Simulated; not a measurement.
System: Ca₃P₂ (Pm-3m, No. 221, 5 atoms in the cell; start mp-1013547). Method: G0W0@HSE06 (unnamed code hard PAW, contour deformation).

The cell is the one relaxed with PBEsol. Conventional cell: a = 5.2422 Å, b = 5.2422 Å, c = 5.2422 Å, α = 90.00°, β = 90.00°, γ = 90.00°.

One run with a 6×6×6 mesh, response cutoff 70 eV and 352 empty bands, not extrapolated in mesh or basis; no spin–orbit coupling.

Highest filled and lowest empty level by k point (fractions of the reciprocal vectors of the cell (5.242 -0.000 0.000) (-0.000 5.242 0.000) (0.000 0.000 5.242) Å; eV from the valence maximum of each method):

```json
[
 {"k": "0 0 0", "HSE06 filled": "0.00", "HSE06 empty": "1.00", "QP filled": "0.00", "QP empty": "1.16"},
 {"k": "0 0 0.167", "HSE06 filled": "-0.28", "HSE06 empty": "1.54", "QP filled": "-0.27", "QP empty": "1.76"},
 {"k": "0 0.167 0.333", "HSE06 filled": "-0.72", "HSE06 empty": "2.12", "QP filled": "?", "QP empty": "?"},
 {"k": "0 -0.5 -0.5", "HSE06 filled": "-0.80", "HSE06 empty": "2.71", "QP filled": "-0.80", "QP empty": "3.12"},
 {"k": "0.167 0.167 0.333", "HSE06 filled": "-0.82", "HSE06 empty": "2.28", "QP filled": "?", "QP empty": "?"},
 {"k": "0.167 0.167 -0.5", "HSE06 filled": "-0.87", "HSE06 empty": "2.45", "QP filled": "-0.86", "QP empty": "2.81"},
 {"k": "0.167 -0.5 -0.5", "HSE06 filled": "-1.02", "HSE06 empty": "2.90", "QP filled": "-1.04", "QP empty": "3.31"},
 {"k": "0.333 0.333 -0.5", "HSE06 filled": "-1.25", "HSE06 empty": "2.93", "QP filled": "-1.27", "QP empty": "3.29"}
]
```

Problem. Estimate the withheld levels to about 0.1 eV.

Solution. 
- 0 0.167 0.333, QP filled: -0.72
- 0 0.167 0.333, QP empty: 2.38
- 0.167 0.167 0.333, QP filled: -0.81
- 0.167 0.167 0.333, QP empty: 2.59

Note: GW on a hybrid start was not checked against another program.

A start named mp-… is a Materials Project structure, which need not be a measured phase.
